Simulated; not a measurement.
Structure of molten alumina (Al$_{40}$O$_{60}$) (periodic cell): The frame is taken from the liquid, at a set temperature of 3000 K (mean kinetic temperature of the stretch 2758 K), run with the CHGNet potential and a short-range wall. O atoms were pushed apart under 1.9 Å during the dynamics, to hinder bonds among them. The volume is set by the preparation, not predicted. It is a model cell: composition and starting density were chosen by hand, and all elements were melted together. The stretch lasted under a few ps.

```
CELL_PARAMETERS angstrom
     10.29870     0.00000     0.00000
      0.00000    10.29870     0.00000
      0.00000     0.00000    10.29870
ATOMIC_POSITIONS crystal
  Al 0.01013 0.20669 0.41107
  Al 0.13777 0.49921 0.25271
  Al 0.67092 0.08024 0.16614
  Al 0.06195 0.78625 0.46406
  Al 0.53220 0.64189 0.75686
  Al 0.56596 0.70513 0.43079
  Al 0.09937 0.31642 0.74046
  Al 0.40386 0.66358 0.07694
  Al 0.63847 0.92605 0.95487
  Al 0.32833 0.07384 0.06482
  Al 0.49340 0.39403 0.89659
  Al 0.45992 0.34816 0.65311
  Al 0.80103 0.35481 0.54332
  Al 0.14447 0.74377 0.11222
  Al 0.61504 0.12750 0.62306
  Al 0.88939 0.98863 0.64853
  Al 0.79963 0.15515 0.88012
  Al 0.29261 0.14247 0.60150
  Al 0.32673 0.76169 0.55089
  Al 0.85301 0.59403 0.86600
  Al 0.75553 0.74260 0.14426
  Al 0.68721 0.82735 0.69413
  Al 0.95296 0.97888 0.23901
  Al 0.02303 0.23859 0.07348
  Al 0.98734 0.55781 0.59831
  Al 0.45300 0.87439 0.25472
  Al 0.86197 0.54923 0.30132
  Al 0.75399 0.41780 0.06637
  Al 0.21557 0.94890 0.29925
  Al 0.48800 0.13824 0.91129
  Al 0.36942 0.88202 0.85858
  Al 0.96146 0.86556 0.92283
  Al 0.76940 0.28350 0.29682
  Al 0.15519 0.70196 0.83269
  Al 0.13757 0.05552 0.85632
  Al 0.20690 0.42490 0.48603
  Al 0.07148 0.50373 0.98853
  Al 0.74975 0.92947 0.37007
  Al 0.41034 0.55504 0.33829
  Al 0.46063 0.35105 0.13767
  O  0.10160 0.39047 0.10317
  O  0.61862 0.80238 0.06362
  O  0.20190 0.82039 0.40937
  O  0.81858 0.18296 0.43616
  O  0.15835 0.87895 0.95051
  O  0.40052 0.60048 0.54900
  O  0.86542 0.46507 0.69037
  O  0.41990 0.23022 0.04001
  O  0.02941 0.62193 0.21933
  O  0.62313 0.30700 0.59208
  O  0.74194 0.76193 0.33557
  O  0.94166 0.61302 0.43311
  O  0.03633 0.96861 0.77278
  O  0.61356 0.70420 0.61660
  O  0.43166 0.73295 0.90379
  O  0.17655 0.15143 0.01525
  O  0.48939 0.48165 0.75853
  O  0.81731 0.96521 0.95306
  O  0.25746 0.62278 0.16328
  O  0.60427 0.25739 0.22871
  O  0.34321 0.03800 0.26016
  O  0.66912 0.15949 0.97025
  O  0.47957 0.67811 0.24799
  O  0.97589 0.66850 0.76859
  O  0.14985 0.63154 0.97572
  O  0.32497 0.86094 0.09702
  O  0.13885 0.09180 0.42248
  O  0.83169 0.28624 0.14714
  O  0.97819 0.13992 0.23791
  O  0.76892 0.43375 0.40380
  O  0.45484 0.83635 0.43229
  O  0.32787 0.31171 0.54408
  O  0.96465 0.22742 0.87487
  O  0.66453 0.39653 0.92250
  O  0.66989 0.94835 0.54250
  O  0.43596 0.47350 0.01947
  O  0.88529 0.49875 0.99922
  O  0.13087 0.69807 0.60560
  O  0.67565 0.65314 0.86691
  O  0.87072 0.73615 0.00317
  O  0.78652 0.94151 0.17652
  O  0.18298 0.16400 0.70495
  O  0.91935 0.92499 0.44509
  O  0.12219 0.44440 0.84653
  O  0.83112 0.85997 0.73603
  O  0.51380 0.02799 0.03903
  O  0.44855 0.25163 0.79062
  O  0.07113 0.86898 0.19121
  O  0.08121 0.35985 0.33441
  O  0.81585 0.13400 0.67855
  O  0.00260 0.28271 0.55892
  O  0.60205 0.92248 0.78198
  O  0.26071 0.55734 0.39687
  O  0.34199 0.03459 0.85584
  O  0.36242 0.40925 0.27350
  O  0.12562 0.46756 0.61592
  O  0.46216 0.09152 0.61558
  O  0.60245 0.99129 0.29415
  O  0.72368 0.57388 0.16403
  O  0.28185 0.79430 0.74649
```

These are PBE, scalar-relativistic without spin-orbit coupling (plane waves to 420 eV, PAW) values and carry that method's errors. Sampling: the zone centre alone; Fermi-Dirac width 0.1 eV; no spin polarisation.

What static pressure (without the ions' kinetic part) does the frame have on this sampling and cutoff?

4.20 GPa

Which atoms bear the largest forces, and how large is the r.m.s. force component?

O92 (8.29 eV/Å along [-0.61, 0.46, 0.64]), Al37 (7.91 eV/Å along [-0.64, -0.77, 0.06]), Al4 (7.41 eV/Å along [-0.79, -0.46, 0.41]), Al18 (7.31 eV/Å along [0.67, -0.02, -0.75]), O82 (6.77 eV/Å along [-0.57, 0.13, 0.81]), O65 (6.56 eV/Å along [0.37, 0.93, 0.09]), Al34 (6.50 eV/Å along [-0.22, 0.25, -0.94]), O93 (6.14 eV/Å along [-1.00, 0.02, -0.05]). The r.m.s. component is 2.17 eV/Å.
